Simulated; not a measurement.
Reference: ZnTe (F-43m), PBEsol with spin-orbit coupling, rigid bands (plane waves, PAW); axes and stresses refer to this cell.

```xyz
2
Lattice="0.0000 3.0329 3.0329 3.0329 0.0000 3.0329 3.0329 3.0329 0.0000" Properties=species:S:1:pos:R:3 pbc="T T T"
Zn     3.0329     3.0329     3.0329
Te     1.5165     1.5165     1.5165
```

The electron conductivity mass is 0.087 mₑ, the band gap is 0.96 eV and the hole conductivity mass is 0.46 mₑ.

Task: Change: uniaxial stress along [111] of -1 GPa (compression positive). What happens to electron conductivity mass, band gap, hole conductivity mass?

Result: electron conductivity mass moves little, to 0.085 mₑ; band gap falls to 0.89 eV; hole conductivity mass shrinks to 0.39 mₑ.

Task: Change: uniaxial stress along [111] of 1 GPa (compression positive). What happens to electron conductivity mass, band gap, hole conductivity mass?

Result: electron conductivity mass moves little, to 0.088 mₑ; band gap moves little, to 0.95 eV; hole conductivity mass decreases to 0.37 mₑ.

Masses are for dilute carriers at 300 K, harmonic means over directions unless an axis is named. Stresses and pressures are the targets of the relaxation.  The structure type is held under load, also where the real crystal would transform.
